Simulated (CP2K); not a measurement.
CP2K run on N2 (P4_2/mnm crystal, lowered to Amm2 by moving one atom; 4 atoms in the cell): relaxation of the atoms.

Computed with LDA (Pade form), GPW, DZVP-MOLOPT-SR-GTH basis, GTH-PADE potentials (GTH_POTENTIALS) in CP2K 2026.2.

The change in words: one atom moved by 0.15 angstrom; EPS_SCF: 1e-06 → 1e-07; EXTRAPOLATION: default → USE_GUESS; MAX_FORCE: default → 2e-05; RMS_FORCE: default → 1e-05. Reference geometry:
```
N2
1.0
    4.10448     0.00000     0.00000
    0.00000     4.10448     0.00000
    0.00000     0.00000     5.37264
N
4
Cartesian
  3.71160   3.71160   0.00000
  0.39288   0.39288   0.00000
  2.44512   1.65936   2.68632
  1.65936   2.44512   2.68632
```

Reference input (self-consistent single point, DFT LDA (Pade form), GPW, DZVP-MOLOPT-SR-GTH basis, GTH-PADE potentials (GTH_POTENTIALS)): CUTOFF = 400 Ry; REL_CUTOFF = 40 Ry; KPOINTS/SCHEME = MONKHORST-PACK 5 5 4; GAMMA_CENTERED = T; XC_FUNCTIONAL = PADE; N/BASIS_SET = DZVP-MOLOPT-SR-GTH-q5; N/POTENTIAL = GTH-PADE-q5; METHOD = GPW; EPS_DEFAULT = 1e-10; NGRIDS = 4; SCF_GUESS = ATOMIC; EPS_SCF = 1e-06. This run's input differs from it in these lines:

```diff
@@ -2,3 +2,3 @@
   PROJECT run
-  RUN_TYPE ENERGY_FORCE
+  RUN_TYPE GEO_OPT
   PRINT_LEVEL LOW
@@ -14,2 +14,3 @@
       EPS_DEFAULT 1E-10
+      EXTRAPOLATION USE_GUESS
     &END QS
@@ -22,3 +23,3 @@
       SCF_GUESS ATOMIC
-      EPS_SCF 1E-6
+      EPS_SCF 1E-7
       MAX_SCF 100
@@ -66,3 +67,3 @@
     &COORD
-      N        3.71159917     3.71159917     0.00000000
+      N        3.81766715     3.81766715     0.00000000
       N        0.39288083     0.39288083     0.00000000
@@ -83,2 +84,18 @@
 &END FORCE_EVAL
+&MOTION
+  &GEO_OPT
+    OPTIMIZER BFGS
+    MAX_ITER 60
+    MAX_FORCE 2E-5
+    RMS_FORCE 1E-5
+  &END GEO_OPT
+  &PRINT
+    &CELL ON
+    &END CELL
+    &RESTART OFF
+    &END RESTART
+    &RESTART_HISTORY OFF
+    &END RESTART_HISTORY
+  &END PRINT
+&END MOTION
```

Output (repeated stretches shortened):

```
 SCF WAVEFUNCTION OPTIMIZATION

  Step     Update method      Time    Convergence         Total energy    Change
     1 NoMix/Diag. 0.30E+00      -     0.87060430       -39.1139199400 -3.91E+01
     2 Broy./Diag. 0.30E+00      -     0.06219255       -37.4359130243  1.68E+00
     3 Broy./Diag. 0.30E+00      -     0.13456256       -38.9793601647 -1.54E+00
     4 Broy./Diag. 0.30E+00      -     0.00688037       -39.7671264845 -7.88E-01
     5 Broy./Diag. 0.30E+00      -     0.00152790       -39.6416135156  1.26E-01
     6 Broy./Diag. 0.30E+00      -     0.00173114       -39.6370451111  4.57E-03
   [... 9 lines left out ...]
    16 Broy./Diag. 0.30E+00      -     0.00000092       -39.6570572618  1.68E-06
    17 Broy./Diag. 0.30E+00      -     0.00000015       -39.6570549062  2.36E-06
    18 Broy./Diag. 0.30E+00      -     0.00000046       -39.6570556657 -7.59E-07
    19 Broy./Diag. 0.30E+00      -     7.7830E-09       -39.6570564517 -7.86E-07
  *** SCF run converged in    19 steps ***

  Overlap energy of the core charge distribution:               0.00012622338497
  Self energy of the core charge distribution:                -97.55015661874408
  Core Hamiltonian energy:                                     28.71014035877639
  Hartree energy:                                              38.93992836258732
  Exchange-correlation energy:                                 -9.75709477768805

  Total energy:                                               -39.65705645168346

 ENERGY| Total FORCE_EVAL ( QS ) energy [hartree]            -39.657056514850737

 FORCES| Atomic forces [hartree/bohr]
 FORCES|   Atom     x               y               z               |f|
 FORCES|      1 -5.41986033E-01 -5.41986033E-01  9.53508794E-11   7.66483998E-01
   [... lines left out ...]
  Total energy:                                               -39.73661551909525
  Total energy:                                               -39.74880746363702
 ***                    GEOMETRY OPTIMIZATION COMPLETED                      ***
   [... lines left out ...]
  Core Hamiltonian energy:                                     27.84665708721132
  Hartree energy:                                              39.51832002852042
  Exchange-correlation energy:                                 -9.56363429154594

  Total energy:                                               -39.74880746363702

 ENERGY| Total FORCE_EVAL ( QS ) energy [hartree]            -39.748807463637021
```

The run converged. 

Summary of the result:
| Item | Result |
|---|---|
| Free energy E − TS | -1081.6202 eV |
| Top of the valence band (on the code's own zero) | -6.19 eV |
| Gap on the k-point mesh | 6.77 eV |
| Pressure | -0.67 GPa |
| Relaxation steps | 11 |

The starting cell comes from a database of computed structures (which also holds hypothetical and non-ambient phases and stackings), without a prior relaxation at this level. Its lattice was rescaled by up to half a per cent. For this run, on top of that: one atom moved by 0.15 angstrom. Values carry the incompleteness of an atom-centred basis.

Cost on one core of a shared machine: roughly 2 min.
